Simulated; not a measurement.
# OH on the (0001) surface of corundum (every outer O closed by H; a constructed slab, bottom: 3 O), one in a cell of 20 Å², started at the site 'top H'

Host crystal: corundum, with a band gap (PBE, scalar-relativistic without spin-orbit coupling).

Method: PBE (plane waves to 420 eV, PAW).

Slab: 26 atoms, 8.3 Å thick at the start with caps and adatoms under the adsorbate (thin: gaps and levels are the slab's own); k 5x5x1, smearing 0.01 eV, dipole-corrected; 11 atoms held, the rest relaxed; no symmetry held; spin-polarised; orders that need a larger cell were not tried, no spin-orbit, no U, no dispersion correction. At the end the adsorbate's O holds an H taken from the surface (0.98 Å); the water so formed stays hydrogen-bonded to the surface, with the next H at 1.82 Å. In PBE this state lies 0.09 eV over the lowest of the starts that converged ('top H #2', where the adsorbate took H from the surface and left as H2O).

```json
{
  "energy of the end state, in which the adsorbate took H from the surface and stays hydrogen-bonded to it as H2O, against H2O(g) − ½ H2(g)": "2.32 eV",
  "gap of the slab on its k-mesh": "0.47 eV",
  "highest filled level below the top vacuum level": "7.11 eV",
  "change of the step from the bottom to the top vacuum level, against the clean slab": "1.78 eV",
  "energy released by relaxation": "2.90 eV",
  "magnetic moment of the cell": "1.00 μB",
  "largest move of a host atom": "1.01 Å",
  "caution": "the host itself rearranges in this cell, so the energy holds part of a reconstruction",
  "note": "in the relaxation the adsorbate left its starting site by 1.1 Å",
  "cost": "about 28 core-minutes (a rough figure)"
}
```

A negative adsorption energy means that the adsorbate is more stable on the surface than in its reference.
